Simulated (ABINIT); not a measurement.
Convergence series on Sb₃TeClO₆ (Cm, 11 atoms in the cell)

```
CELL_PARAMETERS angstrom
      7.89539    -2.07309     0.00000
      7.89539     2.07309     0.00000
     -5.29495     0.00000     8.07869
ATOMIC_POSITIONS crystal
  Sb 0.15754 0.15754 0.48538
  Sb 0.15927 0.15927 0.85448
  Sb 0.84116 0.84116 0.14310
  Te 0.83762 0.83762 0.50762
  Cl 0.49666 0.49666 0.50007
  O  0.70852 0.70852 0.49043
  O  0.30082 0.30082 0.51537
  O  0.29408 0.29408 0.07949
  O  0.70681 0.70681 0.92339
  O  0.77356 0.77356 0.27471
  O  0.22396 0.22396 0.72595
```

Method of the run: LDA (PW92), PAW (JTH v2.0 LDA PAW) (plane waves; ABINIT).

The starting cell comes from a database of computed structures (which also holds hypothetical and non-ambient phases and stackings), without a prior relaxation at this level. Spin-orbit coupling is off. In the base run, with a pressure of about -4 GPa the cell is away from its equilibrium volume at this level. In the base run, forces exceed 1 eV/Å.

Held fixed: pseudos = [Sb.LDA_PW-JTH.xml, Te.LDA_PW-JTH.xml, Cl.LDA_PW-JTH.xml, O.LDA_PW-JTH.xml]; ecut = 707 eV; pawecutdg = 1415 eV; ixc = 7; occopt = 1; nshiftk = 1; shiftk = 0 0 0; potentials = JTH v2.0 LDA PAW; nband = 49; kptopt = 1; nstep = 80; tolvrs = 1e-11.

ΔF is the free energy per atom less that of the last row (4 4 2).

These are the values that this program gave, and no reference: the one-centre exchange-correlation terms come from a truncated expansion.

```json
[
 {"ngkpt": "1 1 1", "ΔF (meV/atom)": "-201.3", "pressure (GPa)": "-1.90", "largest force (eV/Å)": "3.395", "gap on the mesh (eV)": "–", "k-points": "1", "plane waves": "5620"},
 {"ngkpt": "2 2 1", "ΔF (meV/atom)": "-10.3", "pressure (GPa)": "-4.16", "largest force (eV/Å)": "1.048", "gap on the mesh (eV)": "2.791", "k-points": "3", "plane waves": "5660"},
 {"ngkpt": "3 3 2", "ΔF (meV/atom)": "9.6", "pressure (GPa)": "-4.09", "largest force (eV/Å)": "1.037", "gap on the mesh (eV)": "2.440", "k-points": "8", "plane waves": "11318"},
 {"ngkpt": "4 4 2", "ΔF (meV/atom)": "0.00", "pressure (GPa)": "-4.03", "largest force (eV/Å)": "1.067", "gap on the mesh (eV)": "2.611", "k-points": "14", "plane waves": "11315"}
]
```

Gap on the mesh within 0.02 eV of the last row: only the last setting itself: the one before it still differs by 0.17 eV, so the series does not show convergence to this tolerance.

Largest force within 0.005 eV/Å of the last row: only the last setting itself: the one before it still differs by 0.031 eV/Å, so the series does not show convergence to this tolerance.

The basis does not grow with the mesh: in the first two rows every k-point is its own time-reversal partner, so only about half of the plane waves are stored and counted.

The gap is read on the k-point mesh of the run and can differ from the gap over the whole zone at this level.
